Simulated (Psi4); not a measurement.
Psi4 1.11, CCSD(T)/cc-pvdz, cc_type df, scf_type df, freeze_core True: N[SiH2]O[SiH3], 11 atoms. The geometry is a generated start, not checked to be a minimum at this level.

```json
{
  "task": "energy",
  "basis": "cc-pvdz",
  "memory": "7 GB",
  "scf_type": "df",
  "freeze_core": "true",
  "guess": "auto, which took SAD (default)",
  "diis_max_vecs": "10 (default)",
  "scf_initial_accelerator": "adiis (default)",
  "e_convergence": "1e-08 (default)",
  "d_convergence": "1e-08 (default)",
  "basis functions (reference run)": "99"
}
```

```xyz
11

Si     2.0901     0.0849     0.1680
O      0.4796     0.0821     0.0852
Si    -0.9585    -0.2364    -0.5992
N     -2.0763     0.0547     0.6729
H      2.5690    -1.2914     0.0410
H      2.6039     0.9125    -0.9241
H      2.3879     0.6591     1.4774
H     -1.0556     0.6384    -1.7741
H     -1.0556    -1.6490    -0.9460
H     -1.9284     0.8381     1.2879
H     -3.0561    -0.0931     0.5110
```

Yardstick: the run with method = ccsd(t), cc_type = df, which is not proven converged either. Each setting ran once; only counts and results are compared.

Settings tried, all else as in the reference:
- method = dlpno-ccsd(t0), pno_convergence = tight
- method = dlpno-ccsd(t), pno_convergence = tight
- method = dlpno-ccsd(t), pno_convergence = normal
- method = dlpno-ccsd(t), pno_convergence = loose
- method = dlpno-ccsd(t0), pno_convergence = normal
- method = dlpno-ccsd(t0), pno_convergence = loose

Sort the settings: which keep to the reference within 10 meV/atom in energy, and which don't?

Within it: method = dlpno-ccsd(t), pno_convergence = tight; method = dlpno-ccsd(t), pno_convergence = normal; method = dlpno-ccsd(t0), pno_convergence = tight; method = dlpno-ccsd(t0), pno_convergence = normal. Outside: method = dlpno-ccsd(t), pno_convergence = loose; method = dlpno-ccsd(t0), pno_convergence = loose.

```
setting                                            energy against the reference
-------------------------------------------------  ----------------------------
method = dlpno-ccsd(t), pno_convergence = tight                  +0.57 meV/atom
method = dlpno-ccsd(t), pno_convergence = normal                  +1.7 meV/atom
method = dlpno-ccsd(t0), pno_convergence = tight                  +1.9 meV/atom
method = dlpno-ccsd(t0), pno_convergence = normal                 +3.0 meV/atom
method = dlpno-ccsd(t), pno_convergence = loose                    +17 meV/atom
method = dlpno-ccsd(t0), pno_convergence = loose                   +18 meV/atom
```

Total energies are compared; such shifts often cancel in part in energy differences. (T0) leaves out the off-diagonal Fock couplings of the triples. The tolerance is a choice made for this comparison.
